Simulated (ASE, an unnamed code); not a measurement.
FeAl (CsCl type), cell Al27Fe27, begun in the crystal structure [in the CHGNet run: it stayed crystalline; mean temperature 785 K (target 790 K); density 5.57 g/cm³], 790 K. 6 frames were taken from MD with the machine-learned potential CHGNet 0.3.0 (ASE) and computed both with PBE in the unnamed code and with the machine-learned potential CHGNet 0.3.0.

* **plane-wave cutoff**: 420 eV
* **k-points**: one point, (1/4, 1/4, 1/4)
* **Fermi-Dirac width**: 0.086 eV
* **spin**: not polarised; no spin-orbit coupling

The cell was prepared with CHGNet: settle: 800 steps of 2.0 fs, 790 K, Langevin with a Berendsen-type barostat every 10 steps; hold: 300 steps, 790 K, NVT (Langevin) at the mean cell. The single k-point off the zone centre breaks the cell's symmetry and adds a spurious shear stress. A crystal that survives a few picoseconds in a small periodic cell needn't be the stable phase at this temperature. Local magnetic moments are left out. On the run's last frame a denser k-mesh moved the forces by 0.044 eV/Å rms, the static pressure by -0.16 GPa and the free energy by -5 meV/atom, which is about how far such values are converged.

Question: How well does the machine-learned potential reproduce the DFT forces, energies and pressure here?

Answer: 
| Item | Result |
|---|---|
| rms force component in DFT | 0.85 eV/Å |
| rms force difference, CHGNet less DFT | 0.177 eV/Å |
| relative force difference | 21 % |
| slope of CHGNet against DFT forces | 0.84 |
| rms difference of relative energies | 1.9 meV/atom |
| spread of DFT energies over the frames | 7.9 meV/atom |
| static pressure, CHGNet less DFT | +1.98 GPa |
| force difference by element | Al 0.162, Fe 0.192 eV/Å |
Forces are off by 21 % of their rms size. The potential was trained on another code's PBE and PBE+U relaxation paths of database crystals (MPtrj), so part of the difference is that of settings: a denser k-mesh moves the DFT forces of one frame by 0.044 eV/Å rms and its pressure by -0.16 GPa.
